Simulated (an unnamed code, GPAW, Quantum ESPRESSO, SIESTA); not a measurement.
## One structure in several programs: Cu₃Au (Pm-3m, 4 atoms in the cell)

Self-consistent single point, at a second geometry (lattice scaled by 0.98). First geometry:

```
Cu3Au
1.0
    3.80711     0.00000     0.00000
    0.00000     3.80711     0.00000
    0.00000     0.00000     3.80711
Cu Au
3 1
Cartesian
  0.00000   1.90355   1.90355
  1.90355   0.00000   1.90355
  1.90355   1.90355   0.00000
  0.00000   0.00000   0.00000
```

Shared settings, as the unnamed code writes them: kpoints.mp_grid.grid = 9 9 9; scf.occupations.method = gaussian; scf.occupations.width = 0.272 eV. Potentials and cutoffs stand in the table.

```tsv
code	model	ΔF from the first geometry (meV/atom)	pressure (GPa)	cutoff
GPAW	PBE, GPAW PAW datasets PBE (gpaw-data 1.0.1)	17.1	7.65	800 eV
unnamed code	PBE, default PAW files	7.5	6.21	default
Quantum ESPRESSO	PBE, PSlibrary PAW (PBE) pseudopotentials	9.3	5.67	50 Ry
SIESTA	GGA PBE, numerical atomic orbitals DZP, PseudoDojo PBE standard norm-conserving potentials (rewritten from UPF to PSML)	10.1	5.99	grid 300 Ry
```

For GPAW (by 0.6 GPa) and Quantum ESPRESSO (by 0.9 GPa) the energy change implies a higher mean pressure, against the two pressures, than for the other programs: a sign of finite-basis (Pulay) stress.

On the unnamed code's run: spin-orbit coupling is off. Spin polarisation is off.

The spread over the programs that give each value: ΔF from the first geometry within 9.6 meV/atom; pressure within 1.98 GPa.

SIESTA uses small atom-centred bases, whose incompleteness enters pressures, forces and empty levels differently from a plane-wave cutoff. The unnamed code's pressure is given at a fixed set of plane waves, as the other plane-wave codes print theirs; with its correction for the finite basis it is 6.32 GPa. In the pressure, GPAW (by 1.44) lies more than 1 GPa from the median of the plane-wave programs.

The starting cell comes from a database of computed structures (which also holds hypothetical and non-ambient phases and stackings), without a prior relaxation at this level. Its lattice was rescaled by a random factor within 2.5 % of one. For this run, on top of that: lattice scaled by 0.98.

Left out of this page: Elk and FLEUR (not drawn, or without a comparable value).

Keys are those of the unnamed code.
